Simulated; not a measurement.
# TaN: pressure −2 GPa

Take TaN (space group P-6m2, No. 187; a = 2.9362 Å, c = 2.8849 Å) as the base.

Modification: hydrostatic tension (pressure −2 GPa).

Method: plane-wave PAW DFT at the r2SCAN level (unnamed code 500 eV), no spin-orbit coupling, earlier PAW set. k-mesh 13×13×11 (Γ-centred); smearing 0.05 eV (Fermi–Dirac).

```json
[
 {"quantity": "volume per atom", "base": "10.77 Å³", "changed": "10.83 Å³", "shift": "+0.06 Å³"},
 {"quantity": "c/a ratio", "base": "0.983", "changed": "0.982", "shift": "-0.0003"},
 {"quantity": "shortest interatomic distance", "base": "2.226 Å", "changed": "2.230 Å", "shift": "+0.004 Å"},
 {"quantity": "enthalpy H = E + PV relative to the base's energy", "base": "–", "changed": "-0.13 eV/atom", "shift": "–"},
 {"quantity": "band gap", "base": "zero", "changed": "zero", "shift": "–"}
]
```

A case with no gap was solved on a k-mesh chosen for an insulator, which is coarse for it. With Ta present, leaving out spin-orbit coupling can change the band edges. Load acts through the strain it causes; cell and atoms are relaxed under it. Whether these cells are dynamically stable was not tested. The final runs are not spin-polarised. This is not the structure that TaN has at room temperature and ambient pressure.
